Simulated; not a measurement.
Some atoms of an NVE trajectory of KZnF3 (cubic perovskite), cell K8Zn8F24, begun in the crystal structure [in the run: it stayed crystalline; mean temperature 808 K (target 860 K); density 3.50 g/cm³, volume +15 % from the start crystal's; mean pressure -0.7 GPa against a target of 0]; time step 1.5 fs, velocity Verlet. All values below come from PBE (plane waves, PAW). On the run's last frame a denser k-mesh moved the forces by 0.010 eV/Å rms, the static pressure by 0.02 GPa and the free energy by 1 meV/atom, which is about how far such values are converged.

```json
[
 {"atom": "K9", "mass (u)": "39.098", "x y z (Å)": "0.00839 -0.12917 3.79627", "v (Å/fs)": "0.002457 0.008480 0.003767", "F (eV/Å)": "-0.0968 0.5510 0.1150"},
 {"atom": "Zn25", "mass (u)": "65.380", "x y z (Å)": "6.16539 2.16673 1.70459", "v (Å/fs)": "0.004767 0.003261 -0.003918", "F (eV/Å)": "0.7369 0.3293 0.6822"},
 {"atom": "F37", "mass (u)": "18.998", "x y z (Å)": "3.95274 5.95369 6.04548", "v (Å/fs)": "-0.008255 -0.000904 0.004656", "F (eV/Å)": "0.4823 0.4080 0.2501"},
 {"atom": "Zn40", "mass (u)": "65.380", "x y z (Å)": "6.02049 6.38177 6.30726", "v (Å/fs)": "-0.001460 0.003830 0.004593", "F (eV/Å)": "0.2255 -2.2254 -0.3322"}
]
```

Problem. Give their positions one step later.

Solution. x' = x + vΔt + FΔt²/(2m), with 1 eV/(Å·u) = 0.0096485 Å/fs².
```
atom              x' y' z' (Å)
----  ------------------------
K9    0.01205 -0.11630 3.80195
Zn25   6.17266 2.17168 1.69883
F37    3.94063 5.95257 6.05261
Zn40   6.01834 6.38715 6.31410
```
